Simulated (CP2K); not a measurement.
Input and output of a self-consistent single point for BHBrN (Pnma, 48 atoms in the cell) (CP2K).

Method of the run: Wu-Cohen GGA, GPW, DZVP-MOLOPT-SR-GTH basis, GTH-PBE potentials (GTH_POTENTIALS) in CP2K.

```
CELL_PARAMETERS angstrom
     13.78385     0.00000     0.00000
      0.00000    13.51340     0.00000
      0.00000     0.00000     3.96783
ATOMIC_POSITIONS crystal
  Br 0.82657 0.25000 0.79678
  Br 0.67343 0.75000 0.29678
  Br 0.32657 0.25000 0.70322
  Br 0.17343 0.75000 0.20322
  Br 0.13652 0.45898 0.16858
  Br 0.36348 0.54102 0.66858
  Br 0.63652 0.04102 0.33142
  Br 0.86348 0.95898 0.83142
  Br 0.86348 0.54102 0.83142
  Br 0.63652 0.45898 0.33142
  Br 0.36348 0.95898 0.66858
  Br 0.13652 0.04102 0.16858
  N  0.98820 0.33820 0.46750
  N  0.51180 0.66180 0.96750
  N  0.48820 0.16180 0.03250
  N  0.01180 0.83820 0.53250
  N  0.01180 0.66180 0.53250
  N  0.48820 0.33820 0.03250
  N  0.51180 0.83820 0.96750
  N  0.98820 0.16180 0.46750
  N  0.11880 0.25000 0.20880
  N  0.38120 0.75000 0.70880
  N  0.61880 0.25000 0.29120
  N  0.88120 0.75000 0.79120
  B  0.94500 0.25000 0.55020
  B  0.55500 0.75000 0.05020
  B  0.44500 0.25000 0.94980
  B  0.05500 0.75000 0.44980
  B  0.07530 0.33930 0.29380
  B  0.42470 0.66070 0.79380
  B  0.57530 0.16070 0.20620
  B  0.92470 0.83930 0.70620
  B  0.92470 0.66070 0.70620
  B  0.57530 0.33930 0.20620
  B  0.42470 0.83930 0.79380
  B  0.07530 0.16070 0.29380
  H  0.95300 0.39000 0.50900
  H  0.54700 0.61000 0.00900
  H  0.45300 0.11000 0.99100
  H  0.04700 0.89000 0.49100
  H  0.04700 0.61000 0.49100
  H  0.45300 0.39000 0.99100
  H  0.54700 0.89000 0.00900
  H  0.95300 0.11000 0.50900
  H  0.17400 0.25000 0.11700
  H  0.32600 0.75000 0.61700
  H  0.67400 0.25000 0.38300
  H  0.82600 0.75000 0.88300
```

Reference input (self-consistent single point, DFT LDA (Pade form), GPW, DZVP-MOLOPT-SR-GTH basis, GTH-PADE potentials (GTH_POTENTIALS)): CUTOFF = 450 Ry; REL_CUTOFF = 40 Ry; SMEAR/METHOD = GAUSSIAN; SIGMA = 0.05 eV; KPOINTS/SCHEME = MONKHORST-PACK 1 1 4; GAMMA_CENTERED = T; XC_FUNCTIONAL = PADE; Br/BASIS_SET = DZVP-MOLOPT-SR-GTH-q7; Br/POTENTIAL = GTH-PADE-q7; N/BASIS_SET = DZVP-MOLOPT-SR-GTH-q5; N/POTENTIAL = GTH-PADE-q5; B/BASIS_SET = DZVP-MOLOPT-SR-GTH-q3. This run's input differs from it in these lines:

```diff
@@ -44,3 +44,7 @@
     &XC
-      &XC_FUNCTIONAL PADE
+      &XC_FUNCTIONAL
+        &GGA_X_WC
+        &END GGA_X_WC
+        &GGA_C_PBE
+        &END GGA_C_PBE
       &END XC_FUNCTIONAL
@@ -121,3 +125,3 @@
       BASIS_SET DZVP-MOLOPT-SR-GTH-q7
-      POTENTIAL GTH-PADE-q7
+      POTENTIAL GTH-PBE-q7
     &END KIND
@@ -125,3 +129,3 @@
       BASIS_SET DZVP-MOLOPT-SR-GTH-q5
-      POTENTIAL GTH-PADE-q5
+      POTENTIAL GTH-PBE-q5
     &END KIND
@@ -129,3 +133,3 @@
       BASIS_SET DZVP-MOLOPT-SR-GTH-q3
-      POTENTIAL GTH-PADE-q3
+      POTENTIAL GTH-PBE-q3
     &END KIND
@@ -133,3 +137,3 @@
       BASIS_SET DZVP-MOLOPT-SR-GTH-q1
-      POTENTIAL GTH-PADE-q1
+      POTENTIAL GTH-PBE-q1
     &END KIND
```

Log, with long lists cut:

```
 SCF WAVEFUNCTION OPTIMIZATION

  Step     Update method      Time    Convergence         Total energy    Change
     1 NoMix/Diag. 0.30E+00      -     1.13974776      -321.5469317944 -3.22E+02
     2 Broy./Diag. 0.30E+00      -     0.19745614      -299.7201461501  2.18E+01
     3 Broy./Diag. 0.30E+00      -     0.18618508      -312.3058599338 -1.26E+01
     4 Broy./Diag. 0.30E+00      -     0.08933275      -319.8859320336 -7.58E+00
     5 Broy./Diag. 0.30E+00      -     0.02177737      -320.8132565937 -9.27E-01
     6 Broy./Diag. 0.30E+00      -     0.00442410      -321.3460169268 -5.33E-01
   [... lines left out ...]
    12 Broy./Diag. 0.30E+00      -     0.00015928      -321.6317239964  3.05E-03
    13 Broy./Diag. 0.30E+00      -     0.00005530      -321.6296393010  2.08E-03
    14 Broy./Diag. 0.30E+00      -     0.00001577      -321.6290573267  5.82E-04
    15 Broy./Diag. 0.30E+00      -     0.00001252      -321.6290727228 -1.54E-05
    16 Broy./Diag. 0.30E+00      -     0.00000575      -321.6292437710 -1.71E-04
    17 Broy./Diag. 0.30E+00      -     0.00000310      -321.6293321013 -8.83E-05
    18 Broy./Diag. 0.30E+00      -     0.00000192      -321.6293291046  3.00E-06
    19 Broy./Diag. 0.30E+00      -     0.00000048      -321.6293216119  7.49E-06
  *** SCF run converged in    19 steps ***

  Overlap energy of the core charge distribution:               0.00014950293145
  Self energy of the core charge distribution:               -719.58985651379840
  Core Hamiltonian energy:                                    198.91611771512819
  Hartree energy:                                             279.31236856842378
  Exchange-correlation energy:                                -80.26810088457955
  Smearing free energy correction:                              0.00000000000000
  Fermi energy:                                                 0.12376715551612

  Total energy:                                              -321.62932161189457
  Total energy (extrapolated to sigma->0):                   -321.62932161189457

                     Mulliken Population Analysis

   [... lines left out ...]

 STRESS| Analytical stress tensor [bar]
 STRESS|                        x                   y                   z
 STRESS|      x        2.07206211639E+05   2.54730182420E-05  -2.73271012875E-01
 STRESS|      y        2.54730182420E-05   2.29922274618E+05   1.46375264489E-06
 STRESS|      z       -2.73271012875E-01   1.46375264489E-06   5.61434196142E+04
 STRESS| 1/3 Trace                                             1.64423968624E+05
```

The run converged in 19 iterations. Against the reference run the pressure goes from 13.51 to 16.44 GPa, the largest force goes from 13.736 to 13.62 eV/Å and the gap on the mesh goes from 4.889 to 4.961 eV.

The starting cell comes from a database of published, mostly measured structures (it also holds non-ambient and calculated ones), without a prior relaxation at this level. Its lattice was rescaled by a random factor within 2.5 % of one. Values carry the incompleteness of an atom-centred basis. The potentials were made for another functional than the one used. The crystal is made of tribromoborazine molecules, whose N–H bonds are much too short here, as is common for hydrogen positions from X-ray data. This gives the largest forces, of over 13 eV/Å, and much of the pressure of about 16 GPa, which is therefore no measure of how far the cell is from its equilibrium volume.

Cost on one core of a shared machine: roughly 3 min.
